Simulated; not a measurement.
For MoSe₂ (R3m, No. 160, 3 atoms in the cell; start mp-7581; a measured phase of this formula has another space group), LDA (PAW) gives:

* **lattice parameter a**: 3.253 Å
* **c axis length**: 19.031 Å
* **bulk modulus**: 40.2 GPa
* **cohesive energy**: 5.78 eV/atom
* **band gap**: 0.74 eV

Question: What does PBEsol (PAW) give for the same quantities?

Answer: 
- lattice constant a: 3.272 Å (grows by 0.6 %)
- lattice parameter c: 19.701 Å (increases by 3.5 %)
- bulk modulus: 22.1 GPa (drops by 45 %)
- cohesive energy: 5.10 eV/atom (shrinks by 0.68 eV/atom)
- band gap: 0.92 eV (rises by 0.18 eV)

Changes are worked out from the printed values.

Unless a cell is named, each level is at its own relaxed cell (LDA 19.38, PBEsol 20.30 Å³/atom).

Levels without +SOC have no spin–orbit coupling; where heavier elements are present it shifts gaps, mostly down, and can invert bands. Density-functional gaps are differences of (generalised) Kohn–Sham levels.

The crystal itself was run without spin with LDA, PBEsol; a magnetic state was not tried in these runs.

Caveats: the bulk modulus is −V dP/dV from two relaxed cells at ±2 % in volume (LDA, PBEsol); the relaxation could not lower the start's symmetry, so the cell can be a saddle point above a distorted one (LDA, PBEsol). The program's density-functional and Hartree–Fock values are scalar-relativistic unless marked +SOC, with PAW data made under PBE.

A start named mp-… is a Materials Project structure, which need not be a measured phase.
